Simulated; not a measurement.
NH2 on the 1x1 (110) surface of zinc-blende InP (cut with top plane In + P), one in a 2x1 cell, started at the site 'top In'

Computed with r2SCAN, at the PBE geometry and the start's symmetry (plane waves to 500 eV, PAW).

Set-up: 23 atoms, 8.9 Å thick at the start under the adsorbate (thin: gaps and levels are the slab's own); mesh 3x4x1; 0.01 eV smearing; dipole correction on; single point; on the structure that PBE left under its start's symmetry; spin-polarised, ending with about 0.8 μB a cell, a value that depends on the mesh; orders that need a larger cell were not tried, no spin-orbit, no U, no dispersion correction. The slab shows no gap on its mesh. The program's check for a lower electronic state was not made.

The adsorption energy against NH3(g) − ½ H2(g) at the same level comes out as 1.27 eV. The change of the step from the bottom to the top vacuum level, against the clean slab is -0.27 eV and the height of the binding atom over the mean of the host atoms within 0.3 Å of the top one comes out as 1.325 Å. The nearest host atoms of the binding atom is In at 2.12 Å, P at 3.57 Å, P at 3.79 Å and the note is the adsorbate left its starting site by 1.9 Å.

A negative adsorption energy means that the adsorbate is more stable on the surface than in its reference.
